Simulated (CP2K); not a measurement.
# One base run on a (101) slab of KNbO3 (cut from a parent of space group no. 221; 10 atoms in the cell) and variants with one or two settings moved

```
CELL_PARAMETERS angstrom
      4.01468     0.00000     0.00000
      0.00000     5.67761     0.00000
      0.00000     0.00000    14.27360
ATOMIC_POSITIONS crystal
  K  0.00000 0.62500 0.45010
  K  0.00000 0.12500 0.64970
  Nb 0.50000 0.12500 0.45010
  Nb 0.50000 0.62500 0.64970
  O  0.50000 0.37500 0.35030
  O  0.00000 0.12500 0.45010
  O  0.50000 0.87500 0.35030
  O  0.50000 0.87500 0.54990
  O  0.00000 0.62500 0.64970
  O  0.50000 0.37500 0.54990
```

Base run A: CP2K 2026.2 with PBE, GPW, DZVP-MOLOPT-SR-GTH basis, GTH-PBE potentials (GTH_POTENTIALS), self-consistent single point.

Its settings: CUTOFF = 500 Ry; REL_CUTOFF = 60 Ry; SMEAR/METHOD = METHFESSEL_PAXTON; SIGMA = 0.2 eV; KPOINTS/SCHEME = MACDONALD 4 3 1 0.125 0 0; XC_FUNCTIONAL = PBE; K/BASIS_SET = DZVP-MOLOPT-SR-GTH-q9; K/POTENTIAL = GTH-PBE-q9; Nb/BASIS_SET = DZVP-MOLOPT-SR-GTH-q13; Nb/POTENTIAL = GTH-PBE-q13; O/BASIS_SET = DZVP-MOLOPT-SR-GTH-q6; O/POTENTIAL = GTH-PBE-q6; METHOD = GPW; EPS_DEFAULT = 1e-10; NGRIDS = 5; SCF_GUESS = ATOMIC; EPS_SCF = 1e-06; MAX_SCF = 100; ADDED_MOS = 14; MIXING/METHOD = BROYDEN_MIXING.

The starting cell comes from a database of computed structures (which also holds hypothetical and non-ambient phases and stackings), without a prior relaxation at this level. The slab is cut from that crystal, and its faces are unrelaxed. Its lattice was rescaled in the plane by a random factor within 2.5 % of one. Spin polarisation is off. The two faces of this cut differ, and no dipole correction was used. Values carry the incompleteness of an atom-centred basis. In the base run, forces exceed 1 eV/Å. Without a gap this mesh is coarse (it stands for a supercell whose shortest in-plane vector is 16 Å).

ΔF is the free energy per atom less that of run A. 

Runs C sample the zone with one or two k-points, far too few for so small a cell.

| run | change | ΔF (meV/atom) | largest force (eV/Å) | k-points |
|---|---|---|---|---|
| A | base | 0.00 | 8.728 | 7 |
| B | FULL_GRID: default → T | 0.00 | 8.728 | 12 |
| C | KPOINTS/SCHEME: MACDONALD 4 3 1 0.125 0 0 → MACDONALD 2 1 1 0.25 0 0 | 102.5 | 9.116 | 2 |
| D | SMEAR/METHOD: METHFESSEL_PAXTON → MARZARI_VANDERBILT; SIGMA: 0.2 eV → 0.05 eV | -0.66 | 8.686 | 7 |
| E | SIGMA: 0.2 eV → 0.1 eV | -0.77 | 8.703 | 7 |
| F | vacuum of 15 angstrom (first run: 10 Å) | 12.7 | 8.744 | 7 |
| G | NGRIDS: 5 → 3 | 0.00 | 8.728 | 7 |
| H | MIXING/METHOD: BROYDEN_MIXING → NEW_PULAY_MIXING | 0.00 | 8.728 | 7 |
| I | XC_SMOOTH_RHO: default → NN10; XC_DERIV: default → SPLINE2_SMOOTH | 447.5 | 8.729 | 7 |

Run I against A: The free energy goes up by 448 meV/atom and the largest force moves little (8.728 to 8.729 eV/Å).

Run C against A: The free energy rises by 103 meV/atom and the largest force goes from 8.728 to 9.116 eV/Å.
